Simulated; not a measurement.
**Thickness series in SnS**

The reference is SnS in the GeS type structure (space group Pnma, No. 62; a = 10.9116 Å, b = 3.9534 Å, c = 4.1121 Å).

Free-standing slabs (4 atom(s) a layer) normal to the stacking axis with 15 Å of vacuum; in-plane cell relaxed.

Method: PBEsol-D3(BJ), PAW, 420 eV (no SOC).

For the base:

```
Item       Result
--------  -------
Band gap  0.30 eV
```

Q: The aim is a band gap between 0.52 eV and 0.59 eV. Which of these changes reaches it?
A. 3 layers
B. 4 layers
C. 1 layer

A: B, 4 layers. It gives 0.55 eV; 3 layers gives 0.64 eV; 1 layer gives 1.22 eV. Changes not listed may reach it too

No phonon test of stability was made.
